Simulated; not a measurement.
**Alloy series in SiO2**

The parent structure is SiO$_{2}$ in the rutile structure (space group P4_2/mnm, No. 136; a = 4.236 Å, c = 2.690 Å).

The other end (x = 1) is SiS2 in the rutile structure (space group P4_2/mnm, No. 136; a hypothetical phase, not in the database extracts checked; made of chains): 18.19 Å³/atom, gap zero; this end may not be an ambient phase.

S replaces a fraction x of O; each row is one arrangement (x, atoms in the cell, starting space group or random), fully relaxed.

Method: PBE, spin-orbit coupling left out.

Notes on the quantities. mixing energy: to 0.01 eV only: unlike meshes or grids; against an end that may be hypothetical; gap character: in this cell's own zone, which can be folded.

```csv
variant,mixing energy,band gap,gap character,volume per atom
base,–,5.04 eV,direct at Γ,8.05 Å³
"x(S) = 0.375, 12 atoms, Pm",+0.21 eV/atom,1.08 eV,"indirect, A → Γ",15.20 Å³
"x(S) = 0.5, 12 atoms, Pm",+0.25 eV/atom,0.65 eV,direct at Γ,15.50 Å³
"x(S) = 0.5, 12 atoms, P2_1/c",-0.04 eV/atom,3.99 eV,"indirect, k = (0.200, 0.400, -0.167) in the run's primitive reciprocal basis → B",22.67 Å³
"x(S) = 0.5, 12 atoms, P1",___,___,direct at Γ,___
"x(S) = 0.625, 12 atoms, Pmm2",+0.36 eV/atom,0.37 eV,"indirect, Z–U (33 % along) → X",18.67 Å³
"x(S) = 0.625, 12 atoms, Pm",+0.23 eV/atom,0.87 eV,"indirect, k = (0, 0.091, 1/3) in the run's primitive reciprocal basis → Y₂–Γ (75 % along)",16.16 Å³
"x(S) = 0.75, 12 atoms, Cc",+0.02 eV/atom,1.68 eV,"indirect, Γ → k = (0.429, 0.429, -1/2) in the run's primitive reciprocal basis",21.72 Å³
```

Q: Some entries are withheld; estimate them.

A: 
- x(S) = 0.5, 12 atoms, P1, mixing energy: -0.08 eV/atom
- x(S) = 0.5, 12 atoms, P1, band gap: 1.86 eV
- x(S) = 0.5, 12 atoms, P1, volume per atom: 19.44 Å³

These are small ordered cells, not random alloys; other orderings at the same x differ. Stability against distortions was not tested. The final runs are not spin-polarised. Under x(S) = 0.375, 12 atoms, Pm, x(S) = 0.5, 12 atoms, Pm and x(S) = 0.625, 12 atoms, Pmm2 and more the cell changed shape so far that it is another structure. A zero or small gap of SiS2 can be the functional's error rather than a property of the material. Labels are those of the standard path for the cell's own space group.
